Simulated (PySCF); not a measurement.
PySCF 2.14.0, CAM-B3LYP/def2-svp: CC[SiH2]C[SiH2][SiH3], 20 atoms. The geometry is a generated start, not checked to be a minimum at this level.

| Quantity | Value |
|---|---|
| task | energy |
| method | cam-b3lyp |
| basis | def2-svp |
| two-electron scheme | exact four-centre integrals |
| mf.init_guess | minao (default) |
| mf.DIIS | CDIIS (default) |
| mf.diis_space | 8 (default) |
| mf.grids.level | 3 (default) |
| basis functions | 166 |
| grid points | 237208 |

```xyz
20

C     -3.1594    -1.3836    -0.2918
C     -2.3211    -0.2454     0.2747
Si    -0.5692    -0.1305    -0.3887
C      0.3384     1.2844     0.3928
Si     2.0337     1.3808    -0.3374
Si     3.4250    -0.2999     0.4292
H     -4.1606    -1.3711     0.1512
H     -3.2708    -1.2957    -1.3781
H     -2.7080    -2.3583    -0.0760
H     -2.8320     0.7028     0.0722
H     -2.2735    -0.3518     1.3644
H      0.1306    -1.4047    -0.0914
H     -0.6294     0.0346    -1.8624
H      0.3855     1.1612     1.4797
H     -0.2026     2.2172     0.2017
H      1.9862     1.4018    -1.8252
H      2.6265     2.6835     0.0704
H      3.4272    -0.3127     1.9168
H      4.8169    -0.0865    -0.0498
H      2.9567    -1.6262    -0.0521
```

The reference run uses exact four-centre integrals. Each setting ran once; only counts and results are compared.

Settings tried, all else as in the reference:
- mol.max_memory = 200 MB, mf.direct_scf_tol = 1e-10
- mol.max_memory = 200 MB, mf.direct_scf_tol = 1e-09
- mol.max_memory = 200 MB, mf.direct_scf_tol = 1e-08, mf.conv_tol = 1e-06 Hartree
- mol.max_memory = 200 MB, mf.direct_scf_tol = 1e-07, mf.conv_tol = 1e-06 Hartree

Q: Which of these stay within 1.0 meV/atom in energy of the reference run?

A: Within it: mol.max_memory = 200 MB, mf.direct_scf_tol = 1e-10; mol.max_memory = 200 MB, mf.direct_scf_tol = 1e-09; mol.max_memory = 200 MB, mf.direct_scf_tol = 1e-08, mf.conv_tol = 1e-06 Hartree; mol.max_memory = 200 MB, mf.direct_scf_tol = 1e-07, mf.conv_tol = 1e-06 Hartree. No setting lies outside.

| setting | energy against the reference |
|---|---|
| mol.max_memory = 200 MB, mf.direct_scf_tol = 1e-10 | under 0.001 meV/atom |
| mol.max_memory = 200 MB, mf.direct_scf_tol = 1e-09 | under 0.001 meV/atom |
| mol.max_memory = 200 MB, mf.direct_scf_tol = 1e-08, mf.conv_tol = 1e-06 Hartree | under 0.001 meV/atom |
| mol.max_memory = 200 MB, mf.direct_scf_tol = 1e-07, mf.conv_tol = 1e-06 Hartree | −0.012 meV/atom |

Total energies are compared; such shifts often cancel in part in energy differences. The small max_memory forces a direct SCF, where direct_scf_tol acts; the reference holds its integrals in memory. Also tried and not ranked: mol.max_memory = 200 MB, mf.direct_scf_tol = 1e-08 (ended without SCF convergence in 50 cycles); mol.max_memory = 200 MB, mf.direct_scf_tol = 1e-11 (same energy as a listed run); mol.max_memory = 200 MB, mf.direct_scf_tol = 1e-12 (same energy as a listed run); mol.max_memory = 200 MB (same energy as a listed run); mol.max_memory = 200 MB, mf.direct_scf_tol = 1e-06, mf.conv_tol = 1e-06 Hartree (ended without SCF convergence in 50 cycles). The tolerance is a choice made for this comparison.
